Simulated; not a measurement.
# Al3Ni2 (space group P-3m1, No. 164; non-magnetic; a cell from a computed database, its experimental status unchecked)

Al3Ni2 is taken in the trigonal space group P-3m1 (No. 164), Pearson symbol hP5. Cell: a = b = 4.0034 Å, c = 4.8593 Å, α = β = 90.00°, γ = 120.00°. Al1 on 1a sees 6 Ni at 2.417 Å and 6 Al at 2.876 Å. Al2 on 2d has 5 Ni at 2.420–2.520 Å and 3 Al at 2.721 Å and 3 Al at 2.876 Å. Ni on 2d is surrounded by 8 Al at 2.417–2.520 Å and 3 Ni at 2.711 Å. (Neighbours: up to the widest gap in distance over summed covalent radii, below 1.35, at either atom.)

Method: PBEsol (PAW, without spin-orbit coupling). Γ-centred 13×13×10 mesh, Fermi–Dirac width 0.05 eV.

| Property | Value |
|---|---|
| Volume per atom | 13.49 Å³ |
| Density | 4.88 g/cm³ |
| Band gap | zero |
| Total energy | -2637.338 eV/atom (σ→0; compares only within this code and set-up) |

No phonon test of stability was made. Starting moments died away, wholly or in part, for the base; another magnetic solution may exist. All final runs are without spin polarisation.
